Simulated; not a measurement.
## SrO under a change: uniaxial strain ε_zz = −1.50 %

The reference is SrO in the rock salt structure (space group Fm-3m, No. 225; a = 5.195 Å). Axes: x, y, z lie along the cube axes.

It is then changed as follows: uniaxial strain ε_zz = −1.50 %, all other strain components held at zero, atoms relaxed at fixed cell.

All numbers come from PBE (PAW; 420 eV plane waves; no spin-orbit coupling). k-mesh 11×11×11 (Γ-centred); smearing 0.05 eV (Fermi–Dirac).

- Space group = I4/mmm (No. 139) (base Fm-3m (No. 225))
- Shortest interatomic distance = 4.835 bohr (base 4.908 bohr)
- Energy relative to the base (free energy F) = +2.1 meV/atom
- Band gap = 3.25 eV (base 3.33 eV)
- Gap character = indirect, Γ → M
- Smallest direct gap = 3.39 eV (base 3.42 eV)
- Electron mass = 1.2 mₑ along k, 0.40 mₑ across (at X) (base 1.2 mₑ along k, 0.41 mₑ across (at X))
- Valence-band top at Γ (three highest levels, from the VBM) = 0.00, -0.05, -0.05 eV (base 0.00, 0.00, 0.00 eV)
- Stress (xx, yy, zz, yz, xz, xy; compression positive) = (0.73, 0.73, 2.65, 0.00, 0.00, 0.00) GPa

Cost of the whole job for the changed cell (relaxation, final SCF and bands): around 14 core-seconds (rough).

Masses are band curvatures over ±0.01 Å⁻¹ around the edge. Along k means along the line from Γ to the band edge. Whether these cells are dynamically stable was not tested. k-point labels follow each cell's own Brillouin zone.
